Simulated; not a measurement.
Substrate model: beta-cristobalite SiO2(111) with single silanols, 2x2 cell, lowest Si atoms H-capped and held; cell 10.3 x 10.3 Å at 60°; in-plane lattice constant set by hand; about 7 Å thick over the host's atoms, 24 atoms held. Calculation: PBE-D3(BJ) (plane waves to 420 eV, PAW). Sampling: 1x1x1 k points. The slab states were run without spin polarisation. No Hubbard U. A thicker slab, a larger cell or a denser mesh can move such energies by a tenth of an eV or more. All energies are electronic energies at 0 K, without vibrations. Each state was relaxed from one prepared geometry.

End state of this step: TiF4 exchanges a ligand with a surface O-H group and HF forms. Atoms near the product:

```
atom    x (Å)  y (Å)   z (Å)
------  -----  -----  ------
Si(12)  7.369  4.557   7.575
O(29)   5.905  5.233   7.486
O(36)   7.458  3.166   6.756
O(50)   7.569  4.213   9.204
H(51)   5.930  3.854   9.822
O(52)   2.452  4.223   9.252
H(53)   3.348  4.013   9.579
Ti(a0)  8.937  4.202  10.394
F(a1)   9.936  2.774  10.080
F(a2)   8.235  4.055  11.996
F(a3)   5.084  3.568  10.153
F(a4)   9.825  5.733  10.282
```

What energy does it take to move HF into the gas, one a cell, with the surface relaxed behind it, and what are its closest contacts before it leaves?

0.42 eV. Its closest contacts to the rest of the cell: H(51)...O(50) 1.79 Å, F(a3)...H(53) 1.88 Å, H(51)...H(53) 2.60 Å.

Here TiF4 is the monomer. The cristobalite slab is an idealised model of a hydroxylated silica surface, not a relaxed bulk phase.
